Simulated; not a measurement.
Input and output of a self-consistent single point for a (100) slab of KBr (cut from a parent of space group no. 225; 8 atoms in the cell) (unnamed code).

Computed with PBE (plane waves, PAW; the unnamed code).

The change in words: vacuum of 8 angstrom (first run: 14 Å). Reference geometry:
```
KBr
1.0
    4.57345     0.00000     0.00000
   -4.57345     4.57345     0.00000
    0.00000     0.00000    23.88360
Br K
4 4
Direct
  0.00000   0.00000   0.29309
  0.00000   0.50000   0.43103
  0.00000   0.00000   0.56897
  0.00000   0.50000   0.70691
  0.00000   0.00000   0.43103
  0.00000   0.50000   0.29309
  0.00000   0.00000   0.70691
  0.00000   0.50000   0.56897
```

Reference input (self-consistent single point, DFT, PBE, plane waves, default PAW files): basis.ecutwfc = 420 eV; kpoints.mp_grid.grid = 5 5 1; hamiltonian.xc = pbe; hamiltonian.pseudopotentials = {kind: paw} (the program's default PAW files); scf.occupations.method = gaussian; scf.occupations.width = 0.272 eV. This run's input differs from it in these lines:

Unnamed-code input:
```diff
@@ -5,12 +5,12 @@
     - [-4.573454, 4.573454, 0.000000]
-    - [0.000000, 0.000000, 23.883600]
+    - [0.000000, 0.000000, 17.883607]
   atoms:
-    - { symbol: Br, position: [0.000000, 0.000000, 0.293088] }
-    - { symbol: Br, position: [0.000000, 0.500000, 0.431028] }
-    - { symbol: Br, position: [0.000000, 0.000000, 0.568972] }
-    - { symbol: Br, position: [0.000000, 0.500000, 0.706912] }
-    - { symbol: K, position: [0.000000, 0.000000, 0.431028] }
-    - { symbol: K, position: [0.000000, 0.500000, 0.293088] }
-    - { symbol: K, position: [0.000000, 0.000000, 0.706912] }
-    - { symbol: K, position: [0.000000, 0.500000, 0.568972] }
+    - { symbol: Br, position: [0.000000, 0.000000, 0.223669] }
+    - { symbol: Br, position: [1.000000, 0.500000, 0.407888] }
+    - { symbol: Br, position: [0.000000, 0.000000, 0.592112] }
+    - { symbol: Br, position: [1.000000, 0.500000, 0.776331] }
+    - { symbol: K, position: [0.000000, 0.000000, 0.407888] }
+    - { symbol: K, position: [1.000000, 0.500000, 0.223669] }
+    - { symbol: K, position: [0.000000, 0.000000, 0.776331] }
+    - { symbol: K, position: [1.000000, 0.500000, 0.592112] }
 basis:
```

Output (repeated stretches shortened):

```
SCF iter   1: F=—  HF=-17297.664086 eV  |F-HF|=—  |Δ(HF+E_count)|=         —  Δρ=3.74e-4  dr2=1.28e-3  ethr=1.77e-3  ⟨swp⟩=8.3  Hψ=1189  notcnv=0
all-band conjugate gradients solve this SCF's bands
preconditioner: auto → Resta (q_TF=auto, 2.033 Å⁻¹)
SCF iter   2: F=—  HF=-17297.664054 eV  |F-HF|=—  |Δ(HF+E_count)|=   3.25e-5  Δρ=1.83e-4  dr2=2.44e-4  ethr=2.01e-6  ⟨swp⟩=2.2  Hψ=478  notcnv=0
   [... lines left out ...]
SCF iter   4: F=—  HF=-17297.664312 eV  |F-HF|=—  |Δ(HF+E_count)|=   8.09e-5  Δρ=2.40e-5  dr2=2.43e-6  ethr=3.42e-8  ⟨swp⟩=2.3  Hψ=390  notcnv=0
iter 5 did not close the SCF: its close was put off for the readings that it lacked (scf_convergence_deferred on its scf_iter line)
SCF iter   5: F=-17297.664314 eV  HF=-17297.664314 eV  |F-HF|=1.23e-8  |Δ(HF+E_count)|=   2.17e-6  Δρ=3.93e-6  dr2=7.27e-8  ethr=3.80e-9  ⟨swp⟩=2.0  Hψ=383  notcnv=0
SCF iter   6: F=-17297.664314 eV  HF=-17297.664314 eV  |F-HF|=1.49e-9  |Δ(HF+E_count)|=   1.13e-8  Δρ=1.09e-6  dr2=5.86e-9  ethr=1.14e-10  ⟨swp⟩=9.8  Hψ=1283  notcnv=0
SCF 1 converged in 6 iterations: F = -17297.664314 eV  dr2 = 5.86e-9
Free energy (F): -17297.664314 eV
Internal energy: -17297.664314 eV  (E = F + TS)
E sigma→0 (E₀):  -17297.664314 eV
Fermi energy:    1.656391 eV
--- Forces (eV/Å), atoms counted from 1 ---
  atom   1  Br     0.00000000     0.00000000    -0.11966426
  atom   2  Br     0.00000000     0.00000000    -0.01934498
  atom   3  Br     0.00000000     0.00000000     0.01934498
  atom   4  Br     0.00000000     0.00000000     0.11966426
  atom   5  K      0.00000000     0.00000000    -0.01055443
  atom   6  K      0.00000000     0.00000000     0.01092328
  atom   7  K      0.00000000     0.00000000    -0.01092328
  atom   8  K      0.00000000     0.00000000     0.01055443
--- Stress (GPa, compression-positive) ---
        0.987884       0.000000       0.000000
        0.000000       0.987884       0.000000
        0.000000       0.000000       0.495044
  P = ⅓ Tr σ = 0.8236 GPa (8.236 kbar)
  The stress holds the Pulay correction. Without it, at fixed plane waves, as pw.x and ABINIT print it: P = 0.8195 GPa
```

The run converged in 6 iterations. Against the reference run the free energy hardly moves (within 1 meV/atom), the largest force moves little (0.119 to 0.120 eV/Å) and the gap on the mesh goes from 4.463 to 4.314 eV. The full log also holds: “iter 5 did not close the SCF: its close was put off for the readings that it lacked (scf_convergence_deferred on its scf_iter line)”.

The starting cell comes from a database of computed structures (which also holds hypothetical and non-ambient phases and stackings), without a prior relaxation at this level. The slab is cut from that crystal, and its faces are unrelaxed. Its lattice was rescaled in the plane by a random factor within 2.5 % of one. Spin polarisation is off, though cut faces can carry moments; a gap of a slab can lie between surface states.
